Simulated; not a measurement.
IrO2, response to strain

The reference is IrO₂ in the rutile structure (space group P4_2/mnm, No. 136; a = 4.488 Å, c = 3.162 Å). Axes: x, y, z lie along a, b, c of the conventional cell.

Strains are applied to the cell and any free atomic positions relax.

Computed with DFT with r2SCAN, PAW potentials and a 500 eV plane-wave cutoff, spin-orbit coupling left out, earlier PAW set.

Candidates:
(a) isotropic strain −5.60 %
(b) strain tensor (xx, yy, zz, yz, xz, xy) = (+2.82, +0.27, +0.83, −0.66, −0.12, +0.48) %
(c) strain tensor (xx, yy, zz, yz, xz, xy) = (−2.11, +1.34, −0.79, +1.43, −0.97, −1.24) %

Notes on the quantities. energy relative to the base: free energy F.

**Question.** Order them by energy relative to the base, highest first.

**Answer.** (a) isotropic strain −5.60 % (+0.353 eV/atom), (b) strain tensor (xx, yy, zz, yz, xz, xy) = (+2.82, +0.27, +0.83, −0.66, −0.12, +0.48) % (+16 meV/atom), (c) strain tensor (xx, yy, zz, yz, xz, xy) = (−2.11, +1.34, −0.79, +1.43, −0.97, −1.24) % (+13 meV/atom)

Without a gap, meshes like the base's 11×11×15 leave anisotropic stresses uncertain by several tenths of a GPa, and small strain energies with them. Whether these cells are dynamically stable was not tested. No Hubbard U is applied, and correlation can decide whether such a compound is a metal. All final runs are without spin polarisation.
